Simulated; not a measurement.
Consider a (0001) superlattice of 6 layers of CdSe and 6 of MgSe (both in the wurtzite type), in-plane lattice that of CdSe; the cell holds Cd6Se12Mg6 (MgSe held in this type, which need not be the stable form). Offsets are the edge of MgSe less that of CdSe.

Values marked by level come from PBE (plane waves to 420 eV, PAW); HSE06 (plane waves to 420 eV, PAW). Geometries and values that name no level are of the first. Spin–orbit coupling is left out; PBE gaps are too small against experiment. Its k-point mesh 6×6×1, Fermi–Dirac width 0.01 eV. HSE06 ran on meshes of its own (6×6×3); its edges and gaps are taken over the mesh and over extra points off it, mostly where PBE has its edges.

Predict its period, gap and band alignment.


```
Property                                                                                Result
-----------------------------------------------------------------------  ---------------------
period                                                                                 41.52 Å
in-plane lattice vector                                                                4.383 Å
strain of bulk MgSe held on this lattice, in plane and along the normal  +2.95 %, then -2.90 %
PBE gap of the superlattice over the mesh and listed points off it                     0.85 eV
slope of the mean potential energy in CdSe                                      -1.5 MV/cm × e
slope of the mean potential energy in MgSe                                      +1.9 MV/cm × e
valence offset, MgSe less CdSe (PBE)                                                  -0.37 eV
valence offset, MgSe less CdSe (HSE06 edges on the PBE line-up)                       -0.43 eV
conduction offset, MgSe less CdSe (HSE06 edges on the PBE line-up)                    +1.28 eV
alignment (HSE06 edges on the PBE line-up)                                 type I (straddling)
```
